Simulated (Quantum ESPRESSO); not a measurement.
## A self-consistent single point of Co3ReB4 (Pm, 8 atoms in the cell) with Quantum ESPRESSO

Computed with PBEsol, GBRV 1.5 ultrasoft (PBESOL) pseudopotentials (plane waves; Quantum ESPRESSO 7.5).

Input:

```fortran
&control
 calculation = 'scf'
 outdir = './tmp'
 pseudo_dir = './'
 tprnfor = .true.
 tstress = .true.
/
&system
 ibrav = 0
 nat = 8
 ntyp = 3
 ecutwfc = 50
 ecutrho = 400
 occupations = 'smearing'
 smearing = 'gauss'
 degauss = 0.0036749
/
&electrons
 conv_thr = 1e-10
 mixing_beta = 0.3
/
ATOMIC_SPECIES
Co    58.9332  co_pbesol_v1.2.uspp.F.UPF
Re   186.2070  re_pbesol_v1.2.uspp.F.UPF
B     10.8100  b_pbesol_v1.4.uspp.F.UPF
CELL_PARAMETERS angstrom
   4.12595000     0.00000000     0.00000000
   0.00000000     3.03195000     0.00000000
  -0.13336400     0.00000000     5.41319700
ATOMIC_POSITIONS angstrom
Co    3.56549421    0.00000000    0.93897315
Co    1.49035083    1.51597500    1.73265610
Co    0.41454498    1.51597500    4.47270815
Re    2.51136435    0.00000000    3.67675167
B     0.46020565    0.00000000    2.81697359
B     1.50784835    0.00000000    0.24202404
B     3.65367119    1.51597500    2.43761674
B     2.36686443    1.51597500    5.33508457
K_POINTS automatic
5 7 4  0 0 0
```

Log, with long lists cut:

```
     Message from routine setup:
     using ibrav=0 with symmetry is DISCOURAGED, use correct ibrav instead
     G-vector sticks info
     --------------------
     sticks:   dense  smooth     PW     G-vecs:    dense   smooth      PW
     Sum        1413     711    205                61777    21827    3523

     bravais-lattice index     =            0
     lattice parameter (alat)  =       7.7969  a.u.
     unit-cell volume          =     456.9792 (a.u.)^3
     number of atoms/cell      =            8
     number of atomic types    =            3
     number of electrons       =        78.00
     number of Kohn-Sham states=           47
     kinetic-energy cutoff     =      50.0000  Ry
     charge density cutoff     =     400.0000  Ry
     scf convergence threshold =      1.0E-10
     mixing beta               =       0.3000
     number of iterations used =            8  plain     mixing
     Exchange-correlation= SLA  PW   PSX  PSC
                           (   1   4  10   8   0   0   0)

     crystal axes: (cart. coord. in units of alat)
               a(1) = (   1.000000   0.000000   0.000000 )
               a(2) = (   0.000000   0.734849   0.000000 )
               a(3) = (  -0.032323   0.000000   1.311988 )

     reciprocal axes: (cart. coord. in units 2 pi/alat)
               b(1) = (  1.000000 -0.000000  0.024637 )
               b(2) = (  0.000000  1.360824 -0.000000 )
               b(3) = (  0.000000  0.000000  0.762202 )

     ./co_pbesol_v1.2.uspp.F.UPF
     Pseudo is Ultrasoft + core correction, Zval = 17.0
     Using radial grid of  863 points,  6 beta functions with:
     Q(r) pseudized with  8 coefficients,  rinner =    1.200   1.200   1.200
                                                       1.200   1.200

     ./re_pbesol_v1.2.uspp.F.UPF
     Pseudo is Ultrasoft + core correction, Zval = 15.0
     Using radial grid of  981 points,  8 beta functions with:
     Q(r) pseudized with  8 coefficients,  rinner =    1.150   1.150   1.150
                                                       1.150   1.150   1.150
                                                       1.150

     ./b_pbesol_v1.4.uspp.F.UPF
     Pseudo is Ultrasoft + core correction, Zval =  3.0
     Using radial grid of  781 points,  4 beta functions with:
     Q(r) pseudized with  8 coefficients,  rinner =    1.100   1.100   1.100

     atomic species   valence    mass     pseudopotential
     Co               17.00    58.93320     Co( 1.00)
     Re               15.00   186.20700     Re( 1.00)
     B                 3.00    10.81000     B ( 1.00)

      2 Sym. Ops. (no inversion) found

   Cartesian axes

     site n.     atom                  positions (alat units)
         1        Co     tau(   1) = (   0.8641632   0.0000000   0.2275774  )
         2        Co     tau(   2) = (   0.3612140   0.3674245   0.4199411  )
         3        Co     tau(   3) = (   0.1004726   0.3674245   1.0840432  )
         4        Re     tau(   4) = (   0.6086754   0.0000000   0.8911285  )
         5        B      tau(   5) = (   0.1115393   0.0000000   0.6827455  )
         6        B      tau(   6) = (   0.3654548   0.0000000   0.0586590  )
         7        B      tau(   7) = (   0.8855345   0.3674245   0.5908013  )
         8        B      tau(   8) = (   0.5736532   0.3674245   1.2930560  )

     number of k points=    44  Gaussian smearing, width (Ry)=  0.0037
                       cart. coord. in units 2pi/alat
        k(    1) = (   0.0000000   0.0000000   0.0000000), wk =   0.0142857
        k(    2) = (   0.0000000   0.0000000   0.1905505), wk =   0.0285714
        k(    3) = (   0.0000000   0.0000000  -0.3811010), wk =   0.0142857
   [... 41 lines left out ...]

     Dense  grid:    61777 G-vectors     FFT dimensions: (  50,  40,  72)

     Smooth grid:    21827 G-vectors     FFT dimensions: (  36,  25,  48)

     Initial potential from superposition of free atoms

     starting charge      74.4988, renormalised to      78.0000

     negative rho (up, down):  1.391E-01 0.000E+00

     Self-consistent Calculation

     iteration #  1     ecut=    50.00 Ry     beta= 0.30
     Davidson diagonalization with overlap
     ethr =  1.00E-02,  avg # of iterations =  2.4

     negative rho (up, down):  1.303E-01 0.000E+00

     total energy              =   -1092.43752526 Ry
     estimated scf accuracy    <      51.05779022 Ry

     iteration #  2     ecut=    50.00 Ry     beta= 0.30
     Davidson diagonalization with overlap
     ethr =  1.00E-02,  avg # of iterations =  3.1

     negative rho (up, down):  1.372E-01 0.000E+00

     total energy              =   -1107.57724988 Ry
     estimated scf accuracy    <      58.78811077 Ry

     iteration #  3     ecut=    50.00 Ry     beta= 0.30
     Davidson diagonalization with overlap
     ethr =  1.00E-02,  avg # of iterations =  2.2

     negative rho (up, down):  1.392E-01 0.000E+00

     total energy              =   -1110.40674082 Ry
     estimated scf accuracy    <       6.43904434 Ry

   [... 15 blocks of this kind left out ...]

     iteration # 19     ecut=    50.00 Ry     beta= 0.30
     Davidson diagonalization with overlap
     ethr =  9.22E-13,  avg # of iterations =  3.0

     negative rho (up, down):  1.397E-01 0.000E+00

     total energy              =   -1110.82710037 Ry
     estimated scf accuracy    <          2.2E-10 Ry

     iteration # 20     ecut=    50.00 Ry     beta= 0.30
     Davidson diagonalization with overlap
     ethr =  2.86E-13,  avg # of iterations =  1.7

     negative rho (up, down):  1.397E-01 0.000E+00

     End of self-consistent calculation

          k = 0.0000 0.0000 0.0000 (  2745 PWs)   bands (ev):

   -75.8476 -75.7804 -75.7220 -61.5123 -39.4898 -39.3991 -39.3484 -39.2766
   -39.1761 -39.1738 -39.1287 -39.1089 -39.0730 -23.4883 -23.3253 -23.3077
     4.9565   7.9130  10.4439  11.3826  12.9627  13.5101  13.5447  13.9198
    14.5862  15.3549  15.7291  16.0483  16.3046  16.3830  16.6223  16.8897
    17.2726  17.3576  17.4735  17.5825  17.9632  18.2255  18.4358  18.8331
    19.4003  19.9673  21.3962  22.3280  22.6008  23.4968  24.3303

          k = 0.0000 0.0000 0.1906 (  2729 PWs)   bands (ev):

   -75.8476 -75.7804 -75.7220 -61.5123 -39.4894 -39.3992 -39.3486 -39.2763
   -39.1760 -39.1737 -39.1288 -39.1093 -39.0729 -23.4885 -23.3253 -23.3077
     5.2509   7.2123  10.8950  11.4007  12.5930  13.5290  13.7354  14.4049
    14.9816  15.0838  15.3016  15.8469  16.0854  16.5288  16.5406  16.7949
    17.0946  17.4355  17.5169  17.9086  17.9895  18.2701  18.5071  19.1415
    19.5652  20.1626  21.3849  22.1137  22.2358  23.2029  24.2173

   [... 42 blocks of this kind left out ...]

     the Fermi energy is    18.8335 ev

!    total energy              =   -1110.82710037 Ry
     estimated scf accuracy    <          1.9E-11 Ry
     smearing contrib. (-TS)   =      -0.00053435 Ry
     internal energy E=F+TS    =   -1110.82656601 Ry

     The total energy is F=E-TS. E is the sum of the following terms:
     one-electron contribution =    -549.92039551 Ry
     hartree contribution      =     326.51539418 Ry
     xc contribution           =    -161.40998689 Ry
     ewald contribution        =    -726.01157780 Ry

     convergence has been achieved in  20 iterations

     negative rho (up, down):  1.397E-01 0.000E+00

     Forces acting on atoms (cartesian axes, Ry/au):

     atom    1 type  1   force =    -0.00081453    0.00000000    0.00019905
     atom    2 type  1   force =     0.00067806    0.00000000    0.00075358
     atom    3 type  1   force =    -0.00061736    0.00000000   -0.00265330
     atom    4 type  2   force =     0.00065717    0.00000000    0.00213237
     atom    5 type  3   force =     0.00293824    0.00000000    0.00062424
     atom    6 type  3   force =    -0.00216602    0.00000000   -0.00018493
     atom    7 type  3   force =    -0.00242425    0.00000000   -0.00029569
     atom    8 type  3   force =     0.00174869    0.00000000   -0.00057531

     Total force =     0.006102     Total SCF correction =     0.000018

     negative rho (up, down):  1.397E-01 0.000E+00
          total   stress  (Ry/bohr**3)                   (kbar)     P=     -103.12
  -0.00073506   0.00000000  -0.00001013         -108.13        0.00       -1.49
   0.00000000  -0.00062813   0.00000000            0.00      -92.40        0.00
  -0.00001013   0.00000000  -0.00073987           -1.49        0.00     -108.84

   JOB DONE.
```

The run converged in 20 iterations.

The starting cell comes from a database of computed structures (which also holds hypothetical and non-ambient phases and stackings), without a prior relaxation at this level. Spin polarisation is off. With a pressure of about -10 GPa the cell is away from its equilibrium volume at this level.

Cost on one core of a shared machine: roughly 2 min.
